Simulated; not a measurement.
Start of a relaxation of TiS2 on TiS2 on TiS2 on TiS2 on TiS2 (TiS2 octahedral (1T); facing atoms over hollows or bridges):

```
CELL_PARAMETERS angstrom
      3.37198     0.00000     0.00000
     -1.68599     2.92022     0.00000
      0.00000     0.00000    44.70000
ATOMIC_POSITIONS crystal
  S  0.66667 0.33333 0.20134
  Ti 0.00000 0.00000 0.23333
  S  0.33333 0.66667 0.26532
  S  0.66667 0.33333 0.33468
  Ti 0.33333 0.66667 0.36667
  S  0.00000 0.00000 0.39866
  S  0.66667 0.33333 0.46801
  Ti 0.00000 0.00000 0.50000
  S  0.33333 0.66667 0.53199
  S  0.66667 0.33333 0.60134
  Ti 0.33333 0.66667 0.63333
  S  0.00000 0.00000 0.66532
  S  0.66667 0.33333 0.73468
  Ti 0.00000 0.00000 0.76667
  S  0.33333 0.66667 0.79866
```

Computed with PBE+D3(BJ) (plane waves to 420 eV, PAW). Scalar-relativistic, without spin–orbit coupling; the runs are not spin-polarised. Its k-point mesh 12×12×1, Fermi–Dirac width 0.05 eV. A dipole correction is on.

Held fixed: the whole cell; free forces relaxed under 0.012 eV/Å.

Task: What does it relax into, and how much energy is released?

Result: The energy falls by 0.061 eV, and the end has space group P3m1, which the start had and the run cannot lower; the largest move of an atom within the cell is 0.542 Å (Ti2).

```
CELL_PARAMETERS angstrom
      3.37198     0.00000     0.00000
     -1.68599     2.92022     0.00000
      0.00000     0.00000    44.70000
ATOMIC_POSITIONS crystal
  S  0.66667 0.33333 0.21337
  Ti 0.00000 0.00000 0.24547
  S  0.33333 0.66667 0.27725
  S  0.66667 0.33333 0.34089
  Ti 0.33333 0.66667 0.37291
  S  0.00000 0.00000 0.40466
  S  0.66667 0.33333 0.46810
  Ti 0.00000 0.00000 0.50010
  S  0.33333 0.66667 0.53186
  S  0.66667 0.33333 0.59522
  Ti 0.33333 0.66667 0.62721
  S  0.00000 0.00000 0.65899
  S  0.66667 0.33333 0.72271
  Ti 0.00000 0.00000 0.75464
  S  0.33333 0.66667 0.78664
```
